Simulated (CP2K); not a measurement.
Convergence study of shifted k-point meshes for BAs (R3m, 2 atoms in the cell)

```
CELL_PARAMETERS angstrom
      3.36983     0.00000     0.00000
      1.68491     2.91836     0.00000
      1.68491     0.97279     2.75145
ATOMIC_POSITIONS crystal
  B  0.00606 0.00606 0.00606
  As 0.25000 0.25000 0.25000
```

Computed with PBE, GPW, DZVP-MOLOPT-SR-GTH basis, GTH-PBE potentials (GTH_POTENTIALS) (CP2K).

Base settings: CUTOFF = 400 Ry; REL_CUTOFF = 50 Ry; SMEAR/METHOD = FERMI_DIRAC; ELECTRONIC_TEMPERATURE = 232.09 K; KPOINTS/SCHEME = MONKHORST-PACK 4 4 4; GAMMA_CENTERED = T; XC_FUNCTIONAL = PBE; B/BASIS_SET = DZVP-MOLOPT-SR-GTH-q3; B/POTENTIAL = GTH-PBE-q3; As/BASIS_SET = DZVP-MOLOPT-SR-GTH-q5.

In this ladder: GAMMA_CENTERED = default.

Shifted meshes do not hold Γ, so a gap read on them misses any band edge there.

Only quantities that move along the ladder and can be compared are tabulated.

The starting cell has typed, rounded lattice constants, without a prior relaxation at this level. Its lattice was rescaled by up to half a per cent. One atom was moved a little off its site on purpose. Values carry the incompleteness of an atom-centred basis. In the base run, with a pressure of about 6 GPa the cell is away from its equilibrium volume at this level.

```csv
KPOINTS/SCHEME,free energy less the last step's (meV/atom),pressure (GPa),largest difference of a force vector from the last step's (eV/Å),gap on the mesh (eV)
MONKHORST-PACK 2 2 2,75.99,5.37,0.286,3.593
MACDONALD 3 3 3 0.1666666667 0.1666666667 0.1666666667,7.70,4.99,0.026,2.550
MONKHORST-PACK 4 4 4,1.50,4.96,0.011,2.087
MACDONALD 5 5 5 0.1 0.1 0.1,0.54,4.96,0.012,1.810
MONKHORST-PACK 6 6 6,0.26,4.97,0.008,1.638
MACDONALD 7 7 7 0.07142857143 0.07142857143 0.07142857143,0.13,4.97,0.005,1.509
MONKHORST-PACK 8 8 8,0.07,4.97,0.002,1.374
MACDONALD 9 9 9 0.05555555556 0.05555555556 0.05555555556,0.03,4.97,0.001,1.336
MONKHORST-PACK 10 10 10,0.02,4.97,0.001,1.264
MACDONALD 11 11 11 0.04545454545 0.04545454545 0.04545454545,0.01,4.97,0.000,1.209
MACDONALD 13 13 13 0.03846153846 0.03846153846 0.03846153846,0.00,4.97,0.000,1.148
MONKHORST-PACK 14 14 14,0.00,4.97,0.000,1.141
MACDONALD 15 15 15 0.03333333333 0.03333333333 0.03333333333,0.00,4.97,0.000,1.119
MACDONALD 17 17 17 0.02941176471 0.02941176471 0.02941176471,0.00,4.97,0.000,1.103
MACDONALD 19 19 19 0.02631578947 0.02631578947 0.02631578947,0.00,4.97,0.000,1.075
```

Coarsest KPOINTS/SCHEME that holds the pressure within 0.05 GPa of the last step, with all finer ones: MACDONALD 3 3 3 0.1666666667 0.1666666667 0.1666666667; the step before is off by 0.40 GPa.

Coarsest KPOINTS/SCHEME that holds the free energy within 5 meV/atom of the last step, with all finer ones: MONKHORST-PACK 4 4 4; the step before is off by 7.7 meV/atom.

Coarsest KPOINTS/SCHEME that holds the forces within 0.005 eV/Å of the last step, with all finer ones: MACDONALD 7 7 7 0.07142857143 0.07142857143 0.07142857143; the step before is off by 0.008 eV/Å.
